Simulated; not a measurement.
```
CELL_PARAMETERS angstrom
      7.93792     0.01265     0.01328
      0.01280     7.95385     0.01605
      0.01334     0.01593     7.96375
ATOMIC_POSITIONS crystal
  Sr 0.00624 0.00681 0.00607
  Ba 0.00279 0.00284 0.50245
  Sr 0.00627 0.50675 0.00608
  Ba 0.00283 0.50285 0.50239
  Sr 0.50520 0.00686 0.00546
  Sr 0.50520 0.00675 0.50762
  Sr 0.50526 0.50680 0.00549
  Sr 0.50522 0.50673 0.50759
  Ti 0.26090 0.25846 0.25550
  Ti 0.25941 0.25808 0.76041
  Ti 0.26087 0.75849 0.25550
  Ti 0.25937 0.75810 0.76048
  Ti 0.75467 0.25919 0.25539
  Ti 0.75524 0.25835 0.76127
  Ti 0.75467 0.75920 0.25536
  Ti 0.75527 0.75828 0.76132
  O  0.24683 0.24475 0.99437
  O  0.25442 0.24652 0.49254
  O  0.24662 0.74477 0.99433
  O  0.25463 0.74650 0.49247
  O  0.74394 0.24545 0.99461
  O  0.73974 0.24664 0.49246
  O  0.74420 0.74473 0.99458
  O  0.73957 0.74716 0.49239
  O  0.24949 0.99457 0.24038
  O  0.25043 0.99430 0.74902
  O  0.24976 0.49455 0.24036
  O  0.25057 0.49429 0.74904
  O  0.74331 0.99472 0.24129
  O  0.74186 0.99445 0.74873
  O  0.74298 0.49472 0.24194
  O  0.74167 0.49447 0.74811
  O  0.99420 0.24688 0.24033
  O  0.99451 0.24627 0.75098
  O  0.99423 0.74666 0.24043
  O  0.99453 0.74611 0.75076
  O  0.49614 0.24487 0.23978
  O  0.49581 0.24430 0.74737
  O  0.49615 0.74518 0.23946
  O  0.49580 0.74447 0.74754
```

The numbers are results of PBE (plane waves to 420 eV, PAW), not measurements. Scalar-relativistic, without spin–orbit coupling; the runs are not spin-polarised; PBE gaps are too small against experiment. Its k-point mesh 3×3×3, Fermi–Dirac width 0.01 eV.

Task: Give the composition and order of this alloy cell, and its volume, bond lengths and gap.

Result: A 40-atom cell of (Sr,Ba)TiO3 started in the perovskite structure, site fractions Sr 0.750, Ba 0.250, short-range order +0.11 in the first shell of the mixed sites (0 is random, a negative value favours unlike neighbours), space group P1 at the end.
```
Property                                                                                                                                                                                                                  Result
----------------------------------------------  --------------------------------------------------------------------------------------------------------------------------------------------------------------------------------
volume per atom                                                                                                                                                                                                         12.57 Å³
O–Sr bonds                                                                                                                                                                          2.802 Å on average, from 2.664 to 2.989 (72)
Sr–Ti contacts (not bonds)                                                                                                                                                          3.435 Å on average, from 3.402 to 3.482 (48)
O–Ti bonds                                                                                                                                                                          1.993 Å on average, from 1.862 to 2.148 (48)
Ba–O bonds                                                                                                                                                                          2.851 Å on average, from 2.773 to 2.933 (24)
check of the structure type                     not passed: over a tenth of the atoms count other neighbours than the ideal type within 1.2 times their shortest bond (scaled by covalent radii), so no mixing enthalpy is given; the cell is still a distorted perovskite, with six O around each Ti and twelve around each Sr or Ba
PBE gap over the mesh and listed points off it                                                                                                                                                                           2.29 eV
```
